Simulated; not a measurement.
The parent structure is InP in the zinc blende structure (space group F-43m, No. 216).

```yaml
crystal:
  lattice:
    - [0.00000, 2.97976, 2.97976]
    - [2.97976, 0.00000, 2.97976]
    - [2.97976, 2.97976, 0.00000]
  atoms:
    - { symbol: In, position: [0.00000, 0.00000, 0.00000] }
    - { symbol: P, position: [0.25000, 0.25000, 0.25000] }
```

Cartesian axes are those of the cell as printed.

Computed with PBE (PAW, spin-orbit coupling left out).

Base values:

The shortest interatomic distance is 4.877 bohr and the pressure comes out as 0.00 GPa.

Perturbation: a pure shear with ε_xy = ε_yx = 0.0057; the atoms relax in the strained cell.

Question: What happens to the energy relative to the base, shortest interatomic distance and pressure?

Answer: The energy increases by 0.4 meV/atom; the shortest interatomic distance shrinks by 0.007 bohr to 4.870 bohr; the pressure (mean of the normal stresses, compression positive) stays 0.00 GPa.

No phonon test of stability was made.
